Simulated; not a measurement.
# BeSe: response to strain and stress

Start from BeSe in the zinc blende structure (space group F-43m, No. 216).

```yaml
crystal:
  lattice:
    - [0.00000, 2.58101, 2.58101]
    - [2.58101, 0.00000, 2.58101]
    - [2.58101, 2.58101, 0.00000]
  atoms:
    - { symbol: Se, position: [0.25000, 0.25000, 0.25000] }
    - { symbol: Be, position: [0.00000, 0.00000, 0.00000] }
```

Cartesian axes are those of the cell as printed.

Strains are applied to the cell and any free atomic positions relax; under biaxial strain the out-of-plane vector relaxes too; under stress the whole cell relaxes.

Computed with an electronic-structure code, r2SCAN, PAW, cutoff 500 eV, no SOC.

Candidates:
(a) uniaxial stress, 5 GPa tension along x
(b) strain tensor (xx, yy, zz, yz, xz, xy) = (−0.79, −0.58, +1.14, −1.01, +0.50, +0.74) %
(c) biaxial strain −3.08 %, plane normal [001], relaxed out of plane

Before the change:

Smallest direct gap: 5.04 eV

Question: Order them by smallest direct gap, highest first.

Answer: (c) biaxial strain −3.08 %, plane normal [001], relaxed out of plane (5.22 eV), (b) strain tensor (xx, yy, zz, yz, xz, xy) = (−0.79, −0.58, +1.14, −1.01, +0.50, +0.74) % (4.85 eV), (a) uniaxial stress, 5 GPa tension along x (4.73 eV)

Stability under load was not tested beyond the relaxation.
